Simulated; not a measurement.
**NH3 on the 1x1 (100) surface of monoclinic ZrO2 (cut with top plane 2 O), one in a 1x1 cell, started at the site 'hollow O-O-O over O at depth 6.9 Å'**

Host crystal: monoclinic ZrO2, with a band gap (PBE, scalar-relativistic without spin-orbit coupling).

Method: r2SCAN, at the PBE geometry (plane waves to 500 eV, PAW).

Model: 28-atom slab, 9.4 Å thick at the start under the adsorbate (thin: gaps and levels are the slab's own), 4x4x1 mesh, Fermi-Dirac 0.01 eV, dipole correction, single point; no symmetry held, on the structure that PBE left; no spin, no spin-orbit, no U, no dispersion correction. At the end it is bonded to Zr. In PBE it is, or lies within 0.03 eV of, the lowest of the starts that converged; the order may differ at this level.

```
Item                                                                                                                                                               Value
--------------------------------------------------------------------------------------  --------------------------------------------------------------------------------
adsorption energy against NH3(g) at the same level                                                                                                              -1.45 eV
gap of the slab on its k-mesh                                                                                                                                    3.95 eV
highest filled level below the top vacuum level                                                                                                                  5.53 eV
change of the step from the bottom to the top vacuum level, against the clean slab                                                                              -2.05 eV
height of the binding atom over the mean of the host atoms within 0.3 Å of the top one                                                                           0.897 Å
nearest host atoms of the binding atom                                                                                            Zr at 2.39 Å, O at 2.86 Å, O at 2.95 Å
caution                                                                                 the clean host was not checked against rearrangement in a larger or rattled cell
cost                                                                                                                                            roughly 2.9 core-minutes
```

A negative adsorption energy means that the adsorbate is more stable on the surface than in its reference.
